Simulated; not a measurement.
Pb, response to strain

Take Pb in the fcc (Cu type) structure (space group Fm-3m, No. 225; a = 5.040 Å; relaxed with 0.1 eV smearing) as the base. Axes: x, y, z lie along the cube axes.

Strains are applied to the cell and any free atomic positions relax; under biaxial strain the out-of-plane vector relaxes too.

All numbers come from Kohn–Sham DFT with the PBE functional, run with PAW and 420 eV plane waves, without spin-orbit coupling.

Candidates:
(a) biaxial strain +0.50 %, plane normal [001], relaxed out of plane
(b) biaxial strain +3.00 %, plane normal [001], relaxed out of plane
(c) biaxial strain −0.50 %, plane normal [001], relaxed out of plane
(d) biaxial strain +1.00 %, plane normal [001], relaxed out of plane

Task: Order them by out-of-plane strain, highest first.

Result: (c) biaxial strain −0.50 %, plane normal [001], relaxed out of plane (+0.75 %), (a) biaxial strain +0.50 %, plane normal [001], relaxed out of plane (-0.75 %), (d) biaxial strain +1.00 %, plane normal [001], relaxed out of plane (-1.50 %), (b) biaxial strain +3.00 %, plane normal [001], relaxed out of plane (-4.47 %)

Whether these cells are dynamically stable was not tested.
